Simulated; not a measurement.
## ZnS: thickness series

Consider ZnS in the zinc blende structure (space group F-43m, No. 216; a = 5.443 Å). Axes: x, y, z lie along the cube axes.

Free-standing slabs (2 atom(s) a layer) normal to [110] with 15 Å of vacuum; in-plane cell held at bulk.

All numbers come from PBE, without spin-orbit coupling.

Computed cases, in order: 1 layer; 2 layers; 3 layers; 4 layers; 5 layers; 6 layers; 7 layers.

Q: Between which two neighbouring cases does the gap turn between direct and indirect?

A: Between 1 layer (2.35 eV, indirect, U → Γ) and 2 layers (2.82 eV, direct at Γ). The whole series: 1 layer: 2.35 eV, indirect, U → Γ; 2 layers: 2.82 eV, direct at Γ; 3 layers: 2.43 eV, direct at Γ; 4 layers: 2.42 eV, direct at Γ; 5 layers: 2.34 eV, direct at Γ; 6 layers: 2.30 eV, direct at Γ; 7 layers: 2.26 eV, direct at Γ.

Stability against distortions was not tested. k-point labels follow each cell's own Brillouin zone.
